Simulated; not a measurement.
Input and output of a zone-centre phonon calculation for LaCuSeO (P4/nmm, 8 atoms in the cell).

Method: LDA (PW92), default PAW files made with PBE (plane waves).

```yaml
crystal:
  lattice:
    - [4.08172, 0.00000, 0.00000]
    - [0.00000, 4.08172, 0.00000]
    - [0.00000, 0.00000, 8.85101]
  atoms:
    - { symbol: La, position: [0.00000, 0.50000, 0.85998] }
    - { symbol: La, position: [0.50000, 0.00000, 0.14002] }
    - { symbol: Cu, position: [0.50000, 0.50000, 0.50000] }
    - { symbol: Cu, position: [0.00000, 0.00000, 0.50000] }
    - { symbol: Se, position: [0.00000, 0.50000, 0.33079] }
    - { symbol: Se, position: [0.50000, 0.00000, 0.66921] }
    - { symbol: O, position: [0.50000, 0.50000, 0.00000] }
    - { symbol: O, position: [0.00000, 0.00000, 0.00000] }
```

Reference input (self-consistent single point, DFT, LDA (PW92), plane waves, default PAW files made with PBE): basis.ecutwfc = 420 eV; kpoints.mp_grid.grid = 6 6 3; hamiltonian.xc = lda; hamiltonian.pseudopotentials = {kind: paw} (the program's default PAW files); scf.occupations.method = fermi_dirac; scf.occupations.width = 0.05 eV. This run's input differs from it in these lines:

```diff
@@ -26,8 +26,9 @@
   occupations:
-    method: fermi_dirac
-    width: 0.05
-output:
-  forces: true
-  eigenvalues: true
-  stress: true
+    method: fixed
+  convergence:
+    dr2_threshold: 1.0e-07 eV
+phonons:
+  method: dfpt
+  dielectric: true
+  rigid_motions: translations
```

The program printed (abridged):

```
SCF iter   1: F=—  HF=-37151.946426 eV  |F-HF|=—  |Δ(HF+E_count)|=         —  Δρ=1.39e-2  dr2=2.12e-1  ethr=1.77e-3  ⟨swp⟩=6.2  Hψ=7800  notcnv=0  defer=295
all-band conjugate gradients solve this SCF's bands
preconditioner: auto → Resta (q_TF=auto, 2.574 Å⁻¹)
SCF iter   2: F=—  HF=-37151.916396 eV  |F-HF|=—  |Δ(HF+E_count)|=   3.00e-2  Δρ=7.72e-3  dr2=6.71e-2  ethr=2.04e-4  ⟨swp⟩=3.0  Hψ=5205  notcnv=0  defer=355
   [... lines left out ...]
SCF iter   5: F=—  HF=-37151.899823 eV  |F-HF|=—  |Δ(HF+E_count)|=   3.50e-4  Δρ=3.26e-4  dr2=1.29e-4  ethr=2.16e-6  ⟨swp⟩=2.0  Hψ=3540  notcnv=0  defer=360
SCF iter   6: F=—  HF=-37151.899833 eV  |F-HF|=—  |Δ(HF+E_count)|=   1.00e-5  Δρ=8.36e-5  dr2=1.25e-5  ethr=1.24e-7  ⟨swp⟩=2.0  Hψ=3302  notcnv=0  defer=306
SCF iter   7: F=—  HF=-37151.899827 eV  |F-HF|=—  |Δ(HF+E_count)|=   6.38e-6  Δρ=2.74e-5  dr2=8.96e-7  ethr=1.20e-8  ⟨swp⟩=2.0  Hψ=4228  notcnv=0  defer=268
SCF iter   8: F=-37151.899827 eV  HF=-37151.899827 eV  |F-HF|=2.25e-8  |Δ(HF+E_count)|=   5.23e-8  Δρ=4.93e-6  dr2=5.15e-8  ethr=9.62e-11  ⟨swp⟩=16.8  Hψ=22263  notcnv=0
SCF 1 converged in 8 iterations: F = -37151.899827 eV  dr2 = 5.15e-8
DFPT response loops at Γ: preconditioner auto → Resta (q_TF=auto, 2.574 Å⁻¹)  ε∞=6.6 (no band partly filled) …
── the response to a field inside a basis, on 12×12×6 k-points: an SCF that follows is theirs, and a resumed run solves both again ──
Crystal: 8 atoms, lattice volume = 147.462 Å³
Bands: 53, of which v1, the nominal top of the filled ones, is band 52 counted from 1 (51 counted from 0)
k-points: 63 of 864
Initial density: handed on by an earlier stage of this run
Initial wavefunctions: pseudopotential atomic-orbital guess (no wavefunctions were taken with the density)
Eigensolver: Dense (63 Hₖ)
   [... lines left out ...]
WARN: field response: ε∞ stands inside a basis, on 12×12×6 points …
Free energy (F): -37151.899827 eV
Fermi energy:    11.420374 eV
   [... lines left out ...]
         23.97      2             0.0000
         49.96      1             0.1065
         50.38      1             0.0061
   [... 14 lines left out ...]
  optical modes at Γ + LO–TO along q̂ = [0.0000, 0.0000, 1.0000]:
      ω (cm⁻¹)  modes    IR ((D/Å)²/amu)
         23.97      2             0.0000
         49.96      2             0.2129
         80.77      1             0.0000
   [... 11 lines left out ...]
```

The run took 15 SCF iterations in all: 8 for the ground state, the rest for a second SCF on the 12×12×6 k-points of the field response. 

Summary of the result:
| Quantity | Result |
|---|---|
| Free energy E − TS (on the zero of these files) | -37151.8998 eV |
| Top of the valence band (on the code's own zero) | 11.42 eV |
| Gap on the k-point mesh | 1.36 eV |
| Zone-centre frequencies (cm⁻¹; negative means imaginary) | 0, 0, 0, 24, 24, 50, 50, 75, 81, 88, 88, 108, 108, 117, 131, 131, 155, 188, 275, 275, 282, 407, 407, 413 |
| ε∞, solved on 12×12×6 k-points, with an error of about 0.05 by the program's own estimate (xx, yy, zz) | 8.72, 8.72, 7.31 |
| Born charges on the same 12×12×6 k-points (mean of the diagonal, e) | La 4.78, La 4.78, Cu 0.92, Cu 0.92, Se -2.36, Se -2.36, O -3.33, O -3.33 |

The starting cell comes from a database of computed structures (which also holds hypothetical and non-ambient phases and stackings), without a prior relaxation at this level: forces of up to 0.49 eV/Å remain on the atoms, so the frequencies are not those of the relaxed crystal. Its lattice was rescaled by up to half a per cent. The frequencies listed for the zone centre hold no LO-TO term.

Cost on one core of a shared machine: roughly 10 min.

Keys are those of the program.
